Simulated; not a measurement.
TaN, alloy series

Base system: TaN in the rock salt structure (space group Fm-3m, No. 225; a = 4.3756 Å).

The other end (x = 1) is NbN in the rock salt structure (space group Fm-3m, No. 225): 10.50 Å³/atom, gap zero.

Nb replaces a fraction x of Ta; each row is one arrangement (x, atoms in the cell, starting space group or random), fully relaxed.

All numbers come from PBEsol (PAW, no SOC).

Notes on the quantities. mixing energy: to 0.01 eV only: unlike meshes or grids.

```csv
change,mixing energy,density,shortest interatomic distance
base,–,15.46 g/cm³,2.188 Å
"x(Nb) = 0.333, 6 atoms, I4/mmm",-0.01 eV/atom,13.10 g/cm³,2.128 Å
"x(Nb) = 0.5, 8 atoms, P4/nmm",-0.05 eV/atom,11.94 g/cm³,2.177 Å
"x(Nb) = 0.667, 6 atoms, I4/mmm",-0.01 eV/atom,10.77 g/cm³,2.143 Å
"x(Nb) = 0.75, 8 atoms, R-3m",-0.01 eV/atom,10.19 g/cm³,2.168 Å
```

The mixing energy and shortest distance don't follow x smoothly: the x = 0.5 cell stands out from its neighbours. Both ends were held in the cubic rock salt structure, while the ordered cells could also shift their atoms and change shape. The mixing energies therefore include the gain from these distortions, which depends on the cell, and don't measure the mixing of Ta and Nb alone.

 

These are small ordered cells, not random alloys; other orderings at the same x differ. Whether these cells are dynamically stable was not tested. All final runs are without spin polarisation. This is not the structure that TaN has at room temperature and ambient pressure.
